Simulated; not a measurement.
Consider WS2 (space group P6_3/mmc, No. 194; a = 3.154 Å, c = 12.141 Å; layered, stacked along the Cartesian z axis). Axes: x lies along a and z along c of the hexagonal cell.

The values are results of PBE-D3(BJ), without spin-orbit coupling, not measurements.

The change: uniaxial strain ε_xx = +2.40 %, all other strain components held at zero, atoms relaxed at fixed cell.

Task: Predict the stress tensor and what it implies for the stiffness.

Result: Stress of the strained cell less that of the base (GPa, compression positive):
```
  -5.52    0.00    0.00
   0.00   -1.29    0.00
   0.00    0.00   -0.24
```

Then −Δσ_ii/ε with ε = 0.0240 gives secant stiffness values (nonlinear terms included at this strain): C11 ≈ 230 GPa and C12 ≈ 54 GPa.

As a check, the harmonic strain energy −½ V₀ Δσ:ε is 7.2 meV/atom; the computed energy rise is 7.4 meV/atom.

Whether these cells are dynamically stable was not tested.
